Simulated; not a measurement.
Take Sb$_{2}$Te$_{3}$ in the Bi2Te3 type structure (space group R-3m, No. 166; a = 4.276 Å, c = 29.826 Å (hexagonal axes)) as the base.

(Cell as relaxed with PBE-D3(BJ).)

Levels (PAW, earlier PAW set): PBE-D3(BJ) (420 eV, spin-orbit coupling left out); r2SCAN+rVV10 (500 eV, spin-orbit coupling left out).

Each level relaxes its own structure.

```tsv
base	PBE-D3(BJ)	r2SCAN+rVV10
volume per atom	31.49 Å³	32.82 Å³
lattice parameter a	427.6 pm	428.7 pm
```

Modification: the layers are restacked (one layer a cell, next layer not shifted, start P-3m1; a/√3 is a third of the long diagonal of a hexagonal layer's cell, and shifts in brackets are in units of the in-plane vectors) and relaxed.

```json
[
 {"quantity": "gap between layers", "PBE-D3(BJ)": "2.94 Å", "r2SCAN+rVV10": "3.21 Å"},
 {"quantity": "volume per atom", "PBE-D3(BJ)": "32.24 Å³", "r2SCAN+rVV10": "33.43 Å³"},
 {"quantity": "energy relative to the base (σ→0) (to 0.01 eV only: unlike meshes or grids)", "PBE-D3(BJ)": "+0.01 eV/atom", "r2SCAN+rVV10": "+0.01 eV/atom"},
 {"quantity": "layer repeat distance", "PBE-D3(BJ)": "10.35 Å", "r2SCAN+rVV10": "10.60 Å"}
]
```

PBE-D3(BJ)'s gap between layers lies 0.27 Å below r2SCAN+rVV10's; PBE-D3(BJ)'s volume per atom lies 1.19 Å³ below r2SCAN+rVV10's (3.6 %); PBE-D3(BJ)'s layer repeat distance lies 0.25 Å below r2SCAN+rVV10's; the two agree on the energy relative to the base. Neither level is exact; r2SCAN+rVV10 is the comparison here, not a measurement.

With Sb and Te present, leaving out spin-orbit coupling can change the band edges. Whether these cells are dynamically stable was not tested. A zero or small gap of Sb2Te3 can be the functional's error rather than a property of the material.
